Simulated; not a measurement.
A bare Mo wire along [111], 19 atoms a period, relaxed period 2.672 Å, atoms relaxed at each strain.

```json
[
 {"strain": "-0.015", "energy (meV a period)": "+64.1", "axial force (nN)": "-5.29"},
 {"strain": "+0.015", "energy (meV a period)": "+56.3", "axial force (nN)": "+4.42"}
]
```

Computed with PBE (plane waves to 420 eV, PAW). Mesh 1×1×22. No spin polarisation, so a magnetic state wasn't tested. It repeats along c; a and b span vacuum. An idealised model, cut from the bulk lattice. Symmetry and one short period hold its shape; lower forms weren't sought. Values not marked SOC lack spin–orbit coupling. Buckling under compression is shut out by symmetry and the short period. Energies are free energies at a Fermi–Dirac width of 0.05 eV, from the unstrained cell.

Largest distance between nuclei across the axis 10.0 Å.

Q: Work out the axial stiffness dF/dε in two ways, and what it means for a modulus.

A: From the forces: (+4.42 − (-5.29))/0.030 = 324 nN. From the energies: (E₊ + E₋)/(ε² c) = 0.1204 eV/(0.015² × 2.672 Å) = 200.3 eV/Å = 321 nN. The two agree to within 1 %. A modulus needs an area, which is a convention at this size: a disc as wide as the nuclei (10.0 Å) gives 413 GPa, one 2.5 Å wider 264 GPa.
